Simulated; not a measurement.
**Input and output of a self-consistent single point for CdF2 (I4mm, 3 atoms in the cell) (unnamed code)**

Method of the run: PBEsol, PAW files made with PBE (plane waves; the unnamed code).

The input file:

Unnamed-code input:
```yaml
# CdF2
crystal:
  lattice:
    - [0.00000000, 2.68691500, 2.68691500]
    - [2.68691500, 0.00000000, 2.68691500]
    - [2.68691500, 2.68691500, 0.00000000]
  atoms:
    - { symbol: Cd, position: [0.00930400, 0.00930400, -0.00930400] }
    - { symbol: F, position: [0.25000000, 0.25000000, 0.25000000] }
    - { symbol: F, position: [0.75000000, 0.75000000, 0.75000000] }
basis:
  ecutwfc: 420.0
kpoints:
  mp_grid: { grid: [8, 8, 8] }
hamiltonian:
  xc: pbesol
  pseudopotentials: { paw: { folder: ./paw }, kind: paw }
scf:
  occupations: { method: fermi_dirac, width: 0.02 }
output:
  forces: true
  eigenvalues: true
  stress: true
```

The program printed (abridged):

```
WARN dft: RAYON_NUM_THREADS=1 ignored (pool sized by the plan → 1); use --threads N
Pseudopotentials: kind: paw
Pseudopotential: Cd, paw, valence charge 20
Pseudopotential: F, paw, valence charge 7
Crystal: 3 atoms, lattice volume = 38.796 Å³
Basis set: ecut = 420 eV, 749 PW (Γ), exchange–correlation on 54×54×54 points (8 copies of the dense FFT grid, shifted against one another)
Bands: 21, of which v1, the nominal top of the filled ones, is band 17 counted from 1 (16 counted from 0)
Symmetry: 8 space group operations
Space group: I4mm (ITA 107), of the structure as read, at distance tolerance 3.4e-5 Å
k-points: 59 of 512 (time reversal used)
PAW frozen core: Cd, regenerated for the run's functional, and the local potential with it
PAW frozen core: F, regenerated for the run's functional, and the local potential with it
Initial density: superposition of atomic densities (chi_scale 0.1, normalization cell, long waves kept (reshape's long-wave potential 0.00 eV rms))
Initial wavefunctions: pseudopotential atomic-orbital guess
Eigensolver: davidson
Functional: x = pbesol(κ = 0.804, μ = 0.12345679012345678), c = pbesol(β = 0.046)
SCF iter   1: F=—  HF=-9791.460111 eV  |F-HF|=—  |Δ(HF+E_count)|=         —  Δρ=2.26e-1  dr2=1.70e1  ethr=3.10e-3  ⟨swp⟩=5.0  Hψ=5519  notcnv=0
all-band conjugate gradients solve this SCF's bands
preconditioner: auto → none
SCF iter   2: F=—  HF=-9787.483925 eV  |F-HF|=—  |Δ(HF+E_count)|=    3.98e0  Δρ=1.46e-1  dr2=5.12e0  ethr=3.10e-3  ⟨swp⟩=3.9  Hψ=3676  notcnv=0
SCF iter   3: F=—  HF=-9785.923245 eV  |F-HF|=—  |Δ(HF+E_count)|=    1.56e0  Δρ=2.10e-2  dr2=8.14e-2  ethr=3.10e-3  ⟨swp⟩=3.0  Hψ=2840  notcnv=0
SCF iter   4: F=—  HF=-9785.927430 eV  |F-HF|=—  |Δ(HF+E_count)|=   4.18e-3  Δρ=5.53e-3  dr2=3.75e-3  ethr=2.39e-4  ⟨swp⟩=3.0  Hψ=2891  notcnv=0
SCF iter   5: F=—  HF=-9785.930829 eV  |F-HF|=—  |Δ(HF+E_count)|=   3.40e-3  Δρ=7.52e-4  dr2=1.67e-4  ethr=1.10e-5  ⟨swp⟩=2.0  Hψ=2459  notcnv=0
SCF iter   6: F=—  HF=-9785.930897 eV  |F-HF|=—  |Δ(HF+E_count)|=   6.81e-5  Δρ=4.31e-4  dr2=5.05e-5  ethr=4.92e-7  ⟨swp⟩=2.1  Hψ=2057  notcnv=0
SCF iter   7: F=—  HF=-9785.930910 eV  |F-HF|=—  |Δ(HF+E_count)|=   1.32e-5  Δρ=1.03e-4  dr2=3.23e-6  ethr=1.49e-7  ⟨swp⟩=2.8  Hψ=2093  notcnv=0
SCF iter   8: F=-9785.930910 eV  HF=-9785.930910 eV  |F-HF|=5.23e-8  |Δ(HF+E_count)|=   8.67e-7  Δρ=1.54e-5  dr2=7.50e-8  ethr=2.94e-10  ⟨swp⟩=3.6  Hψ=5932  notcnv=0
SCF 1 converged in 8 iterations: F = -9785.930910 eV  dr2 = 7.50e-8
SCF converged after 8 iterations
Free energy (F): -9785.930910 eV
Harris-Foulkes:  -9785.930910 eV  (|F-HF|=5.23e-8)
Internal energy: -9785.930910 eV  (E = F + TS)
E sigma→0 (E₀):  -9785.930910 eV
Fermi energy:    7.920333 eV
--- Per-component energies (eV) ---
  E_band       = -480.551582
  E_kinetic    = 834.647742
  E_local      = -4249.275147  (includes V_loc(G=0)·N_el)
  E_nonlocal   = 302.158514
  E_hartree    = 1864.133864
  E_xc         = -305.868181
  E_vxc        = -389.739282  (∫ρ·V_xc dr)
  E_paw        = -4428.839476  (= ΣΔE_a)
  E_vpaw       = -706.626067  (= ΣTr[D̂ρ^β])
  E_aug_tail   = 0.001856  (compensation charges beyond the density's cutoff)
  E_ewald      = -3803.316928
  E_core_change = 0.426846  (= ΣΔE_core)
  E_smearing   = -0.000000  (= −TS)
  E_closure    = 0.000000  (closes the sum)
  Σ components = -9785.930910   (vs F -9785.930910, Δ=0.00e0)
--- Forces (eV/Å), atoms counted from 1 ---
  atom   1  Cd    -0.00000000     0.00000000    -0.25100357
  atom   2  F      0.00000000     0.00000000     0.12524729
  atom   3  F     -0.00000000    -0.00000000     0.12524729
  max |Σ_I F_I| component: 5.09e-4 eV/Å
--- Stress (GPa, compression-positive) ---
        0.795157       0.000000       0.000000
        0.000000       0.795157       0.000000
        0.000000      -0.000000       0.693852
  P = ⅓ Tr σ = 0.7614 GPa (7.614 kbar)
  The stress holds the Pulay correction. Without it, at fixed plane waves, as pw.x and ABINIT print it: P = 0.3361 GPa
--- Band table (eV; the first three rows and the last of 59) ---
  k-point 0: bands = ["-91.8231", "-52.9549", "-52.9536", "-52.9536", "-14.3378", "-13.1857", "0.7683", "0.7683", "0.7745", "2.0502", "2.0571", "5.3986", "5.3986", "5.4091", "5.9394", "5.9394", "5.9429", "9.3807", "18.9622", "18.9704", "18.9704"]
  k-point 1: bands = ["-91.8231", "-52.9550", "-52.9539", "-52.9537", "-14.2858", "-13.2318", "0.8250", "0.8294", "0.9504", "2.0311", "2.0372", "4.9177", "5.2975", "5.3035", "5.8111", "5.9455", "5.9568", "9.9745", "18.2466", "19.2060", "19.2062"]
  k-point 2: bands = ["-91.8230", "-52.9557", "-52.9543", "-52.9538", "-14.1444", "-13.3565", "0.9687", "0.9710", "1.4110", "2.0153", "2.0191", "4.1647", "5.0130", "5.0140", "5.2751", "5.9765", "5.9817", "11.2977", "17.0753", "19.8164", "19.8166"]
  k-point 58: bands = ["-91.8230", "-52.9575", "-52.9546", "-52.9546", "-13.8458", "-13.5724", "0.9585", "1.7695", "1.7695", "2.1790", "2.3502", "3.3071", "3.3746", "3.3746", "5.8872", "6.3262", "6.3262", "14.3848", "15.9545", "18.1413", "20.6059"]
```

The run converged in 8 iterations.

The starting cell has typed, rounded lattice constants, without a prior relaxation at this level. Its lattice was rescaled by up to half a per cent. One atom was moved a little off its site on purpose. The unnamed code's pressure includes its estimate of the finite-basis (Pulay) stress.
